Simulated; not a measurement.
**Ir, response to strain**

Take Ir in the fcc (Cu type) structure (space group Fm-3m, No. 225; a = 3.872 Å; relaxed with 0.1 eV smearing) as the base. Axes: x, y, z lie along the cube axes.

Strains are applied to the cell and any free atomic positions relax; under biaxial strain the out-of-plane vector relaxes too.

Method: PBE, no spin-orbit coupling.

Candidates:
(a) biaxial strain −2.50 %, plane normal [001], relaxed out of plane
(b) biaxial strain +1.50 %, plane normal [001], relaxed out of plane
(c) biaxial strain +0.50 %, plane normal [001], relaxed out of plane

Notes on the quantities. energy relative to the base: free energy F.

Question: Order them by energy relative to the base, lowest first.

Answer: (c) biaxial strain +0.50 %, plane normal [001], relaxed out of plane (+1.4 meV/atom), (b) biaxial strain +1.50 %, plane normal [001], relaxed out of plane (+12 meV/atom), (a) biaxial strain −2.50 %, plane normal [001], relaxed out of plane (+39 meV/atom)

Stability against distortions was not tested. The final runs are not spin-polarised.
